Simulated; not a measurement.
# La(Ga,In)O3: GaInLa2O6

A 20-atom cell of La(Ga,In)O3 started in the perovskite structure, site fractions Ga 0.500, In 0.500, short-range order -1.00 among the nearest mixed sites of the first mixed sublattice (0 is random, a negative value favours unlike neighbours), space group P1 at the end.

These are PBE (plane waves to 420 eV, PAW) values and carry that method's errors. Spin–orbit coupling is left out; PBE gaps are too small against experiment. Its k-point mesh 4×4×3, Fermi–Dirac width 0.01 eV.

The volume per atom is 13.32 Å³ and the La–O bonds (within 1.22 times the sum of covalent radii) comes out as 2.717 Å on average, from 2.372 to 3.033 (36). The Ga–La bonds (within 1.22 times the sum of covalent radii) comes out as 3.511 Å on average, from 3.355 to 3.568 (16) and the In–La bonds (within 1.22 times the sum of covalent radii) is 3.512 Å on average, from 3.502 to 3.532 (16). The In–O bonds (within 1.22 times the sum of covalent radii) is 2.175 Å on average, from 2.173 to 2.177 (12) and the PBE gap over the mesh and listed points off it is 3.08 eV.

```
CELL_PARAMETERS angstrom
      4.09318     4.08827     0.00295
     -4.01843     4.01386     0.07973
     -0.07687     0.08248     8.11002
ATOMIC_POSITIONS crystal
  La 0.00451 0.98674 0.00266
  La 0.00257 0.01059 0.49084
  La 0.50257 0.51026 0.99085
  La 0.50457 0.48673 0.50264
  In 0.50354 0.99758 0.24718
  Ga 0.50347 0.99761 0.74718
  Ga 0.00349 0.49764 0.24722
  In 0.00350 0.49764 0.74722
  O  0.59504 0.98755 0.98730
  O  0.41224 0.00538 0.50741
  O  0.91221 0.50565 0.00750
  O  0.09508 0.48697 0.48732
  O  0.28281 0.69780 0.19718
  O  0.22473 0.79615 0.79835
  O  0.72486 0.29600 0.29845
  O  0.78272 0.19787 0.69714
  O  0.19501 0.20878 0.20591
  O  0.31114 0.28487 0.78950
  O  0.81115 0.78481 0.28966
  O  0.69488 0.70872 0.70607
```
